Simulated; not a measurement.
Base system: AlAs in the zinc blende structure (space group F-43m, No. 216; a = 5.674 Å). Axes: x, y, z lie along the cube axes.

All numbers come from PBEsol, without spin-orbit coupling, earlier PAW set.

Base values:

The electron mass is 0.86 mₑ along k, 0.23 mₑ across (at X).

One thing is altered: tensile biaxial strain of 1.75 % in the plane normal to [110], as in epitaxy on a mismatched substrate; the out-of-plane cell vector and the atoms relax.

Question: What happens to the electron mass?

Answer: The electron mass becomes 0.86 mₑ along k, 0.24 mₑ across (at T) (base: 0.86 mₑ along k, 0.23 mₑ across (at X)).

Question: Estimate the effect on the energy relative to the base.

Answer: The energy grows by 6.3 meV/atom.

Question: What happens to the ratio −ε⊥/ε∥?

Answer: The ratio −ε⊥/ε∥ amounts to 0.57.

A biaxial case was relaxed in a doubled cell and then solved in the primitive one. The levels and masses belong to the bands next to the band gap. Effective masses come from finite differences of ±0.01 Å⁻¹. Along k means along the line from Γ to the band edge. No phonon test of stability was made.
